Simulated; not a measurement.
For rock-salt LaN, r²SCAN+SOC (PAW) gives:

| Property | Result |
|---|---|
| lattice constant a | 5.305 Å |
| bulk modulus | 130 GPa |

### Question
What does PBE0 (PAW) give for the same quantities?

### Answer

- lattice constant a: 5.289 Å (shrinks by 0.3 %)
- bulk modulus: 136 GPa (grows by 4.6 %)

Changes are worked out from the printed values.

Unless a cell is named, each level is at its own relaxed cell (r²SCAN+SOC 18.66, PBE0 18.50 Å³/atom).

The program's density-functional and Hartree–Fock values are scalar-relativistic unless marked +SOC, with PAW data made under PBE.
